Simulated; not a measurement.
Worked calculations on one periodic cell of amorphous silicon nitride (Si$_{45}$N$_{60}$): Si45N60, 105 atoms, volume 1189.7 Å³, made by a melt-quench on the CHGNet potential and relaxed with DFT. N atoms were pushed apart under 1.9 Å during the dynamics, to hinder bonds among them. It is a model cell: composition and starting density were chosen by hand, and all elements were melted together. All values below come from PBE, scalar-relativistic without spin-orbit coupling (plane waves to 420 eV, PAW). Sampling: a 2×2×2 Γ-centred mesh; Fermi-Dirac width 0.02 eV; no spin polarisation. Its volume was held where the quench left it, its shape was free, and it stands at a mean pressure of -2.5 GPa with stress components up to 2.5 GPa; the relaxation ran on the zone centre alone. Its density went from a set 2.94 to 2.94 g/cm³. The cell is small and was quenched far faster than a real film, so it is one sample of the glass.

### Question
Count formal charges (Si +4, N -3). What does the count lead one to expect at the Fermi level, and what does the calculation give?

### Answer
45 × (+4) + 60 × (-3) = 0. The charges balance, so the anion-derived valence states can be full and a gap can open. On this mesh the highest filled and lowest empty level lie 1.84 eV apart; localised defect or tail levels set that (at the zone centre the more localised edge state sits most on one N atom with neighbours Si 1.70 Å, Si 1.75 Å, Si 1.99 Å), and the nearest spread-out levels lie 3.1 eV apart.

The cell was scaled and its atoms relaxed again at each volume (the zone centre alone): 1154.0 Å³, 1.73 GPa; 1189.7 Å³, -2.58 GPa; 1261.1 Å³, -9.98 GPa.

### Question
Estimate the bulk modulus over this range from B = −dP/d ln V.

### Answer
Between the ends: −(-9.98 − 1.73) / ln(1261.1/1154.0) = 132 GPa, a mean over the range at 0 K with the atoms relaxed.
